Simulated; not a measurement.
Time series of an NVE run of MoSe2 (2H layers), cell Mo32Se64, with the crystal as the starting point [in the run: it stayed crystalline; density 6.90 g/cm³]. Method: PBE + D3(BJ), large-core Se (plane waves, PAW). Free energies are counted from the first row's. On the run's last frame a denser k-mesh moved the forces by 0.027 eV/Å rms, the static pressure by -0.39 GPa and the free energy by -17 meV/atom, which is about how far such values are converged.

| t (fs) | F − F0 (eV) | E_kin (eV) | P (GPa) | gap at the supercell's Γ (eV) |
|---|---|---|---|---|
| 0.0 | 0.000 | 8.447 | -0.34 | 0.76 |
| 36.0 | 0.178 | 8.269 | 0.21 | 0.74 |
| 72.0 | -0.051 | 8.501 | 0.46 | 0.69 |
| 108.0 | -0.554 | 9.000 | -0.21 | 0.74 |
| 144.0 | 0.394 | 8.056 | -0.17 | 0.72 |
| 180.0 | -0.047 | 8.497 | 0.35 | 0.75 |
| 216.0 | -0.805 | 9.248 | 0.35 | 0.75 |
| 252.0 | -0.522 | 8.967 | -0.11 | 0.70 |
| 288.0 | 0.436 | 8.013 | -0.24 | 0.75 |
| 324.0 | -0.220 | 8.665 | 0.27 | 0.77 |
| 360.0 | 0.413 | 8.037 | 0.58 | 0.70 |
| 396.0 | -0.216 | 8.664 | -0.15 | 0.61 |
| 432.0 | -0.473 | 8.919 | -0.27 | 0.72 |
| 468.0 | -0.781 | 9.225 | 0.26 | 0.76 |
| 504.0 | 0.905 | 7.544 | 0.68 | 0.77 |
| 540.0 | -0.133 | 8.579 | -0.42 | 0.74 |
| 576.0 | -0.511 | 8.957 | -0.20 | 0.76 |
| 612.0 | -0.261 | 8.707 | 0.78 | 0.75 |
| 648.0 | -0.444 | 8.890 | 0.07 | 0.68 |
| 684.0 | -0.461 | 8.905 | -0.45 | 0.70 |
| 720.0 | 0.490 | 7.959 | 0.22 | 0.78 |
| 756.0 | -0.393 | 8.840 | 0.31 | 0.76 |
| 792.0 | -0.453 | 8.897 | 0.04 | 0.76 |
| 828.0 | 0.448 | 8.001 | -0.31 | 0.75 |
| 864.0 | -1.339 | 9.783 | -0.19 | 0.72 |
| 900.0 | 0.348 | 8.101 | 0.89 | 0.65 |
| 936.0 | -0.089 | 8.535 | -0.07 | 0.75 |
| 972.0 | 0.303 | 8.145 | -0.30 | 0.78 |
| 1008.0 | -0.119 | 8.563 | 0.36 | 0.75 |
| 1044.0 | -0.817 | 9.258 | 0.29 | 0.72 |
| 1080.0 | -0.386 | 8.832 | -0.01 | 0.74 |
| 1116.0 | 0.569 | 7.881 | -0.02 | 0.75 |
| 1152.0 | -1.110 | 9.553 | 0.05 | 0.79 |
| 1188.0 | 0.322 | 8.126 | 0.41 | 0.77 |
| 1224.0 | 0.898 | 7.550 | 0.10 | 0.72 |
| 1260.0 | -1.032 | 9.474 | -0.35 | 0.72 |
| 1296.0 | 0.134 | 8.315 | 0.44 | 0.71 |
| 1332.0 | -1.184 | 9.627 | 0.03 | 0.74 |
| 1368.0 | 0.620 | 7.829 | 0.02 | 0.69 |
| 1404.0 | -0.229 | 8.676 | 0.08 | 0.79 |
| 1440.0 | -0.015 | 8.463 | 0.17 | 0.73 |
| 1476.0 | -0.485 | 8.929 | 0.20 | 0.68 |
| 1512.0 | 0.133 | 8.314 | 0.07 | 0.72 |
| 1548.0 | -0.312 | 8.759 | -0.18 | 0.76 |
| 1584.0 | -0.662 | 9.107 | 0.20 | 0.77 |
| 1620.0 | 0.471 | 7.977 | 0.36 | 0.77 |
| 1656.0 | -0.486 | 8.931 | -0.11 | 0.76 |
| 1692.0 | -0.107 | 8.553 | -0.04 | 0.76 |
| 1728.0 | 0.139 | 8.308 | 0.41 | 0.74 |
| 1764.0 | -0.943 | 9.387 | 0.25 | 0.73 |
| 1800.0 | 0.431 | 8.018 | 0.05 | 0.77 |
| 1836.0 | 0.247 | 8.200 | 0.01 | 0.80 |
| 1872.0 | 0.237 | 8.210 | 0.24 | 0.80 |
| 1908.0 | -0.658 | 9.101 | 0.05 | 0.72 |
| 1944.0 | -0.491 | 8.937 | 0.25 | 0.74 |
| 1980.0 | -0.126 | 8.573 | 0.07 | 0.77 |
| 2016.0 | -0.636 | 9.078 | -0.11 | 0.73 |
| 2052.0 | 0.821 | 7.627 | 0.53 | 0.76 |
| 2088.0 | -0.587 | 9.029 | -0.04 | 0.74 |
| 2124.0 | -0.232 | 8.677 | -0.09 | 0.75 |
| 2160.0 | -0.180 | 8.628 | 0.23 | 0.71 |
| 2196.0 | 0.031 | 8.417 | 0.23 | 0.66 |
| 2232.0 | -0.157 | 8.606 | 0.08 | 0.74 |
| 2268.0 | -0.660 | 9.104 | -0.25 | 0.74 |
| 2304.0 | 0.453 | 7.993 | 0.23 | 0.75 |
| 2340.0 | 0.066 | 8.378 | 0.34 | 0.77 |
| 2376.0 | -0.409 | 8.853 | 0.00 | 0.70 |
| 2412.0 | -0.611 | 9.057 | -0.14 | 0.75 |
| 2448.0 | 0.088 | 8.359 | 0.29 | 0.67 |

### Question
Estimate the mean temperature and pressure of the run and judge its energy conservation.

### Answer
With 3N − 3 = 285 degrees of freedom, T = 2⟨E_kin⟩/((3N − 3)k_B) = 701 ± 1 K over all steps; mean pressure 0.10 ± 0.01 GPa; F + E_kin drifts by -0.01 meV/atom per ps, negligible against the kinetic energy of 90 meV/atom. The gap at the supercell's Γ point averages 0.74 eV.
